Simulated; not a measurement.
AlPO4, pressure series

Take AlPO4 (space group I-4, No. 82; a = 5.034 Å, c = 7.408 Å) as the base.

Cell and atoms are relaxed at each pressure.

Method: DFT with PBEsol, PAW potentials and a 420 eV plane-wave cutoff, scalar-relativistic without spin-orbit coupling.

Computed cases, in order: pressure −2 GPa; pressure −1 GPa; 0 GPa (base); pressure 0.3 GPa; pressure 0.7 GPa; pressure 1.5 GPa; pressure 3 GPa; pressure 5 GPa; pressure 7.5 GPa; pressure 10 GPa.

Problem. Between which two neighbouring cases does the gap turn between direct and indirect?

Solution. Between pressure 1.5 GPa (5.96 eV, direct at Γ) and pressure 3 GPa (6.10 eV, indirect, M → Γ). The whole series: pressure −2 GPa: 5.44 eV, direct at Γ; pressure −1 GPa: 5.61 eV, direct at Γ; 0 GPa (base): 5.76 eV, direct at Γ; pressure 0.3 GPa: 5.80 eV, direct at Γ; pressure 0.7 GPa: 5.86 eV, direct at Γ; pressure 1.5 GPa: 5.96 eV, direct at Γ; pressure 3 GPa: 6.10 eV, indirect, M → Γ; pressure 5 GPa: 6.15 eV, indirect, N → Γ; pressure 7.5 GPa: 6.16 eV, indirect, N → Γ; pressure 10 GPa: 6.12 eV, indirect, S → Γ.

From pressure 10 GPa on, the axis ratios lie over 15 % from the base's, so the cell there is far from its starting form. Load acts through the strain it causes; cell and atoms are relaxed under it. Whether these cells are dynamically stable was not tested. Competing high-pressure phases were not computed.
